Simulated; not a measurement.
Start from CaF2 in the fluorite structure (space group Fm-3m, No. 225; a = 5.5110 Å). Axes: x, y, z lie along the cube axes.

Level of theory: PBE, PAW, 420 eV (no spin-orbit coupling).

Strains are applied to the cell and any free atomic positions relax; under biaxial strain the out-of-plane vector relaxes too; under stress the whole cell relaxes.

One change was made to it. Results:

| quantity | base | after |
|---|---|---|
| energy relative to the base (free energy F) | 0 meV/atom | +1.3 meV/atom |
| volume per atom | 13.95 Å³ | 14.07 Å³ |

Problem. Which change produced these results?
(A) biaxial strain −0.23 %, plane normal [001], relaxed out of plane
(B) uniaxial stress, 2 GPa tension along z
(C) tensor shear ε_xz = −0.37 %
(D) isotropic strain −5.15 %

Solution. B, uniaxial stress, 2 GPa tension along z. For comparison, the volume per atom in the other runs: biaxial strain −0.23 %, plane normal [001], relaxed out of plane gives 13.90 Å³; tensor shear ε_xz = −0.37 % gives 13.95 Å³; isotropic strain −5.15 % gives 11.90 Å³.

Stability under load was not tested beyond the relaxation.
